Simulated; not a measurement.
Starting geometry of a relaxation of a model of amorphous hafnia (Hf₁₆O₃₂), as a machine-learned potential (CHGNet) left it. It is a model cell: composition and starting density were chosen by hand, and all elements were melted together.

```yaml
crystal:
  lattice:
    - [8.47164, 0.00000, 0.00000]
    - [0.00000, 8.47164, 0.00000]
    - [0.00000, 0.00000, 8.47164]
  atoms:
    - { symbol: Hf, position: [0.33291, 0.05368, 0.25121] }
    - { symbol: Hf, position: [0.75941, 0.94170, 0.27411] }
    - { symbol: Hf, position: [0.75149, 0.52467, 0.47342] }
    - { symbol: Hf, position: [0.46853, 0.15872, 0.60590] }
    - { symbol: Hf, position: [0.46270, 0.76203, 0.48489] }
    - { symbol: Hf, position: [0.23901, 0.44675, 0.47250] }
    - { symbol: Hf, position: [0.99976, 0.03418, 0.93706] }
    - { symbol: Hf, position: [0.28072, 0.34044, 0.92948] }
    - { symbol: Hf, position: [0.97552, 0.36662, 0.17504] }
    - { symbol: Hf, position: [0.05173, 0.84845, 0.56207] }
    - { symbol: Hf, position: [0.14500, 0.71665, 0.12622] }
    - { symbol: Hf, position: [0.89884, 0.21482, 0.62558] }
    - { symbol: Hf, position: [0.53392, 0.56484, 0.14582] }
    - { symbol: Hf, position: [0.45078, 0.89708, 0.91965] }
    - { symbol: Hf, position: [0.80674, 0.62214, 0.84525] }
    - { symbol: Hf, position: [0.64944, 0.22408, 0.00094] }
    - { symbol: O, position: [0.86838, 0.01048, 0.47016] }
    - { symbol: O, position: [0.66141, 0.72757, 0.31252] }
    - { symbol: O, position: [0.55381, 0.01860, 0.11332] }
    - { symbol: O, position: [0.78606, 0.11336, 0.82802] }
    - { symbol: O, position: [0.00157, 0.33246, 0.43166] }
    - { symbol: O, position: [0.52668, 0.99353, 0.41349] }
    - { symbol: O, position: [0.17098, 0.18900, 0.13429] }
    - { symbol: O, position: [0.92355, 0.68537, 0.46026] }
    - { symbol: O, position: [0.30535, 0.57325, 0.97839] }
    - { symbol: O, position: [0.84207, 0.15366, 0.13348] }
    - { symbol: O, position: [0.22297, 0.91336, 0.98537] }
    - { symbol: O, position: [0.04845, 0.28020, 0.90908] }
    - { symbol: O, position: [0.96778, 0.56562, 0.02509] }
    - { symbol: O, position: [0.66545, 0.27249, 0.55607] }
    - { symbol: O, position: [0.15181, 0.51812, 0.25895] }
    - { symbol: O, position: [0.75053, 0.43962, 0.24300] }
    - { symbol: O, position: [0.87091, 0.45757, 0.68406] }
    - { symbol: O, position: [0.45498, 0.15110, 0.86137] }
    - { symbol: O, position: [0.43555, 0.91656, 0.68445] }
    - { symbol: O, position: [0.32457, 0.21845, 0.42443] }
    - { symbol: O, position: [0.66800, 0.44753, 0.94443] }
    - { symbol: O, position: [0.37991, 0.76357, 0.20642] }
    - { symbol: O, position: [0.31784, 0.35338, 0.68947] }
    - { symbol: O, position: [0.46249, 0.52217, 0.39454] }
    - { symbol: O, position: [0.61690, 0.73529, 0.96849] }
    - { symbol: O, position: [0.94291, 0.86960, 0.12851] }
    - { symbol: O, position: [0.45250, 0.32938, 0.11630] }
    - { symbol: O, position: [0.18182, 0.91454, 0.36226] }
    - { symbol: O, position: [0.63118, 0.66365, 0.62894] }
    - { symbol: O, position: [0.24198, 0.67617, 0.56342] }
    - { symbol: O, position: [0.95237, 0.80806, 0.79314] }
    - { symbol: O, position: [0.07687, 0.06386, 0.69606] }
```

Method: PBE, scalar-relativistic without spin-orbit coupling (plane waves to 420 eV, PAW). Sampling: one k-point at (1/4, 1/4, 1/4); Fermi-Dirac width 0.02 eV; no spin polarisation. The cell may change its shape at fixed volume.

Neighbours within Hf-Hf 3.34 Å, Hf-O 2.66 Å, O-O 1.58 Å count as bonded. Two cations that share two anions don't count as bonded, nor two that share one unless they lie closer than Hf-Hf 3.25 Å.

What does the relaxation do?

The energy falls by 15 meV/atom in 14 steps, and the largest force component goes from 0.40 to 0.013 eV/Å. The run converged. Stress components of up to 2.2 GPa stay. Mean coordination at one set of cut-offs (metal atoms count anions alone where O, N, F or Cl are present): Hf 6.44 to 6.44, O 3.22 to 3.22.

Which 6 atoms move most, and how (Å, apart from the cell's own change and a common shift)?


```json
[
 {"atom": "O44", "dx": "0.50", "dy": "0.19", "dz": "0.80"},
 {"atom": "O23", "dx": "-0.38", "dy": "-0.46", "dz": "0.35"},
 {"atom": "O28", "dx": "0.23", "dy": "0.01", "dz": "0.30"},
 {"atom": "Hf11", "dx": "-0.10", "dy": "-0.14", "dz": "-0.30"},
 {"atom": "Hf8", "dx": "0.10", "dy": "0.21", "dz": "-0.24"},
 {"atom": "O38", "dx": "-0.24", "dy": "0.08", "dz": "0.12"}
]
```
